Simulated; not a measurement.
**Response to strain in Mn5Ge3**

Start from Mn₅Ge₃ (space group P6_3/mcm, No. 193; a = 7.012 Å, c = 4.874 Å; ferromagnetic; a cell from a computed database, its experimental status unchecked). Axes: x lies along a and z along c of the hexagonal cell.

Strains are applied to the cell and any free atomic positions relax; under stress the whole cell relaxes.

All numbers come from PBEsol, without spin-orbit coupling.

Notes on the quantities. energy relative to the base: free energy F.

```tsv
case	energy relative to the base	shortest interatomic distance	largest site moment
base	0 meV/atom	241.5 pm	2.83 μB
isotropic strain −1.07 %	+6.3 meV/atom	239.1 pm	2.74 μB
uniaxial stress, 1 GPa tension along z	+0.1 meV/atom	241.4 pm	2.84 μB
tensor shear ε_yz = +3.10 %	___	___	2.81 μB
```

**Question.** What belongs in the blanks?

**Answer.** 
- tensor shear ε_yz = +3.10 %, energy relative to the base: +6.6 meV/atom
- tensor shear ε_yz = +3.10 %, shortest interatomic distance: 241.2 pm

The magnetic state is the one reached from the starting moments; the real material's order can differ, and small cells can't hold many antiferromagnetic ones. Without a gap, meshes like the base's 6×6×8 leave anisotropic stresses uncertain by several tenths of a GPa, and small strain energies with them. Beyond what the load breaks, stability against distortions was not tested.
